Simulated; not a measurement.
Consider CdTe in the rock salt structure (space group Fm-3m, No. 225; a = 6.024 Å; a model cell; relaxed with 0.1 eV smearing). Axes: x, y, z lie along the cube axes.

All numbers come from PBE-D3(BJ), without spin-orbit coupling.

Before the change:

| Item | Value |
|---|---|
| Band gap | zero |

Now apply this change: strain tensor (xx, yy, zz, yz, xz, xy) = (−0.73, +2.35, −0.50, −0.26, +0.23, −0.27) %, atoms relaxed at fixed cell.

Q: What happens to the stress?

A: The stress (xx, yy, zz, yz, xz, xy; compression positive) comes out as (0.2, -1.8, 0.1, 0.1, -0.1, 0.1) GPa.

Q: Estimate the effect on the band gap.

A: The band gap remains zero.

Stability against distortions was not tested. The base started in Pnma and relaxed to Fm-3m at this level. All final runs are without spin polarisation. This is not the structure that CdTe has at room temperature and ambient pressure.
